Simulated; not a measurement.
## Si on the 1x1 (100) surface of rock-salt TiN (cut with top plane N + Ti), one in a 2x2 cell, started at the site 'bridge N-Ti (span 2.1 Å)'

Host crystal: rock-salt TiN, a metal or without a clear band gap (PBE).

Level of theory: PBE (plane waves to 420 eV, PAW).

Set-up: 33 atoms, 6.5 Å thick at the start under the adsorbate (thin: gaps and levels are the slab's own); mesh 5x5x1; 0.1 eV smearing; dipole correction on; 16 atoms held, the rest relaxed; symmetry of the start imposed; no spin, no spin-orbit, no U, no dispersion correction. At the end it is bonded to N + 4 Ti. In PBE it is, or lies within 0.03 eV of, the lowest of the starts that converged.

The adsorption energy against an atom of bulk silicon (not a free Si atom) is 0.72 eV. The work function of the top face is 4.25 eV, the change of the work function is 1.43 eV and the change of the step from the bottom to the top vacuum level, against the clean slab is 1.37 eV. The energy released by relaxation is 2.24 eV and the height of the binding atom over the mean of the host atoms within 0.3 Å of the top one comes out as 1.726 Å. The nearest host atoms of the binding atom is N at 1.82 Å, Ti at 2.77 Å, Ti at 2.77 Å and the largest move of a host atom comes out as 0.16 Å. The note is in the relaxation the adsorbate left its starting site by 1.1 Å and the cost is around 22 core-minutes (rough).

A negative adsorption energy means that the adsorbate is more stable on the surface than in its reference.
